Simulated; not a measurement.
BeS: biaxial strain −0.42 %, plane normal [111], relaxed out of plane

The parent structure is BeS in the zinc blende structure (space group F-43m, No. 216; a = 4.869 Å). Axes: x, y, z lie along the cube axes.

The change: biaxial strain −0.42 %, plane normal [111], relaxed out of plane (Cartesian); in-plane vectors clamped, the third vector and the atoms free.

All numbers come from r2SCAN, PAW, 500 eV (no SOC). Γ-centred 12×12×12 mesh, Fermi–Dirac width 0.05 eV.

| quantity | base | changed | shift |
|---|---|---|---|
| volume per atom | 14.43 Å³ | 14.33 Å³ | -0.10 Å³ |
| space group | F-43m (No. 216) | R3m (No. 160) | – |
| energy relative to the base (free energy F) | 0 meV/atom | +0.4 meV/atom | +0.4 meV/atom |
| pressure (mean of the normal stresses, compression positive) | 0.0 kbar | 6.8 kbar | +6.8 kbar |
| band gap | 3.59 eV | 3.56 eV | -0.03 eV |
| gap character | indirect, Γ → X | indirect, Γ → F | – |
| smallest direct gap | 6.22 eV | 6.16 eV | -0.069 eV |
| electron mass | 0.79 mₑ along k, 0.29 mₑ across (at X) | 0.79 mₑ along k, 0.28 mₑ across (at F) | – |
| valence-band top at Γ (three highest levels, from the VBM) | 0.00, 0.00, 0.00 eV | 0.00, 0.00, -0.04 eV | – |
| out-of-plane strain | – | +0.15 % | – |
| mean in-plane stress (compression positive) | – | +1.0 GPa | – |

Masses are band curvatures over ±0.01 Å⁻¹ around the edge. Along k means along the line from Γ to the band edge. No phonon test of stability was made. k-point labels follow each cell's own Brillouin zone: F of the strained cell corresponds to X of the parent.
